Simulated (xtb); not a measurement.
xtb 6.7.1, GFN2-xTB: Al(OH)2(SiMe3) (C[Si](C)(C)[Al]([OH])[OH]), 18 atoms. The geometry is a generated start, not checked to be a minimum at this level.

| Quantity | Result |
|---|---|
| method | GFN2-xTB |
| --acc | 1 (default) |
| --etemp (K) | 300 (default) |
| detailed input (--input) | none: ANC optimiser, Lindh (1995) Hessian, microcycle=20, maxdispl=1.0, hlow=0.01 (default) |
| basis functions | 51 |
| valence electrons | 42 |

```xyz
18

Al     1.0737    -0.4631     1.7371
O      0.5155    -1.7723     2.5823
H      0.1791    -2.5303     3.0395
O      2.3514     0.5150     2.1166
H      3.0899     1.0654     2.3368
Si    -0.1625     0.0885    -0.2761
C      0.9358     0.9134    -1.6184
C     -1.6261     1.2880     0.0661
C     -0.9096    -1.4911    -1.0728
H      0.3600     1.2379    -2.4802
H      1.4433     1.7835    -1.2141
H      1.6990     0.2253    -1.9696
H     -1.2650     2.2313     0.4656
H     -2.3052     0.8622     0.7990
H     -2.2020     1.5071    -0.8292
H     -1.4858    -2.0469    -0.3397
H     -0.1248    -2.1483    -1.4356
H     -1.5666    -1.2657    -1.9075
```

The structure is relaxed from this start with --opt LEVEL for the levels crude, sloppy, loose, lax, normal, tight, vtight, extreme, once each. Up to the end of the extreme run atoms move by at most 0.073 Å along an axis.

Task: Choose the cheapest level whose final energy lies within 1 meV of that of extreme.

Result: normal: 7 cycles against 16, ending 0.20 meV above.

| level | cycles | energy above the extreme run (meV) | gradient norm (eV/Å) |
|---|---|---|---|
| crude | 1 | 1.5 | 0.086 |
| sloppy | 1 | 1.5 | 0.086 |
| loose | 1 | 1.5 | 0.086 |
| lax | 1 | 1.5 | 0.086 |
| normal | 7 | 0.20 | 0.020 |
| tight | 9 | 0.035 | 0.013 |
| vtight | 14 | under 0.01 | 0.0026 |
| extreme | 16 | — | 0.0025 |
